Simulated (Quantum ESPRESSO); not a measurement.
Quantum ESPRESSO run on CdSe (P6_3mc, 12 atoms in the cell): self-consistent single point.

Method of the run: Wu-Cohen GGA, GBRV 1.5 ultrasoft (PBE) pseudopotentials (plane waves; Quantum ESPRESSO).

```xyz
12
Lattice="4.3781 0.0000 0.0000 -2.1891 3.7916 0.0000 0.0000 0.0000 21.4833" Properties=species:S:1:pos:R:3 pbc="T T T"
Cd     0.0000     0.0000     0.0000
Cd     0.0000     0.0000    10.7416
Cd     2.1891     1.2639    17.9009
Cd     0.0000     2.5277     7.1593
Cd     2.1891     1.2639     3.5770
Cd     0.0000     2.5277    14.3186
Se     0.0000     0.0000    18.7893
Se     0.0000     0.0000     8.0476
Se     2.1891     1.2639    15.2069
Se     0.0000     2.5277     4.4653
Se     2.1891     1.2639     0.8916
Se     0.0000     2.5277    11.6332
```

Reference input (self-consistent single point, DFT, LDA (PZ), plane waves, GBRV 1.5 ultrasoft (LDA) pseudopotentials): ecutwfc = 40 Ry; ecutrho = 200 Ry; occupations = smearing; smearing = methfessel-paxton; degauss = 0.0036749 Ry; potentials = {Cd: cd_lda_v1.uspp.F.UPF, Se: se_lda_v1.uspp.F.UPF}; K_POINTS = automatic 4 4 1 0 0 0; conv_thr = 1e-09 Ry; mixing_beta = 0.5. This run's input differs from it in these lines:

```diff
@@ -20,2 +20,3 @@
  degauss = 0.0036749
+ input_dft = 'wc'
 /
@@ -26,4 +27,4 @@
 ATOMIC_SPECIES
-Cd   112.4140  cd_lda_v1.uspp.F.UPF
-Se    78.9710  se_lda_v1.uspp.F.UPF
+Cd   112.4140  cd_pbe_v1.uspp.F.UPF
+Se    78.9710  se_pbe_v1.uspp.F.UPF
 ATOMIC_POSITIONS {crystal}
```

Output, abridged:

```
     Self-consistent Calculation

     iteration #  1     ecut=    40.00 Ry     beta= 0.50

---- Real-time Memory Report at c_bands before calling an iterative solver
           414 MiB given to the printing process from OS
           157 MiB allocation reported by mallinfo(arena+hblkhd)
------------------

     Threshold (ethr) on eigenvalues was too large:
     Diagonalizing with lowered threshold

---- Real-time Memory Report at c_bands before calling an iterative solver
           507 MiB given to the printing process from OS
           181 MiB allocation reported by mallinfo(arena+hblkhd)
------------------

   [... lines left out ...]
           535 MiB given to the printing process from OS
           211 MiB allocation reported by mallinfo(arena+hblkhd)
------------------

     negative rho (up, down):  1.323E-01 0.000E+00

     total energy              =    -948.64424254 Ry
     estimated scf accuracy    <       0.00000003 Ry

     iteration # 11     ecut=    40.00 Ry     beta= 0.50

---- Real-time Memory Report at c_bands before calling an iterative solver
           535 MiB given to the printing process from OS
           211 MiB allocation reported by mallinfo(arena+hblkhd)
------------------

     negative rho (up, down):  1.323E-01 0.000E+00
     End of self-consistent calculation

     the Fermi energy is     4.7118 ev

!    total energy              =    -948.64424254 Ry
     estimated scf accuracy    <          1.6E-10 Ry
     smearing contrib. (-TS)   =       0.00000010 Ry
     internal energy E=F+TS    =    -948.64424264 Ry

     convergence has been achieved in  11 iterations

     negative rho (up, down):  1.323E-01 0.000E+00

     Forces acting on atoms (cartesian axes, Ry/au):

     atom    1 type  1   force =    -0.00000000   -0.00000000   -0.00179408
     atom    2 type  1   force =    -0.00000000   -0.00000000   -0.00179408
     atom    3 type  1   force =    -0.00000000   -0.00000000   -0.00175970
     atom    4 type  1   force =     0.00000000    0.00000000   -0.00175970
     atom    5 type  1   force =    -0.00000000   -0.00000000   -0.00070257
   [... lines left out ...]
     Total force =     0.005395     Total SCF correction =     0.000020
   [... lines left out ...]

     negative rho (up, down):  1.323E-01 0.000E+00
          total   stress  (Ry/bohr**3)                   (kbar)     P=      -23.51
  -0.00014882   0.00000000  -0.00000000          -21.89        0.00       -0.00
   0.00000000  -0.00014882   0.00000000            0.00      -21.89        0.00
   0.00000000  -0.00000000  -0.00018179            0.00       -0.00      -26.74

   JOB DONE.
```

The run converged in 11 iterations. Against the reference run the pressure goes from -4.21 to -2.35 GPa, the largest force moves little (0.055 to 0.058 eV/Å) and the gap on the mesh goes from 0.195 to 0.325 eV.

The starting cell was generated: these elements placed on a structure prototype, without a prior relaxation; it need not be a known phase or ordering of this composition. Its lattice was rescaled by a random factor within 2.5 % of one.

Cost on one core of a shared machine: roughly 70 s.
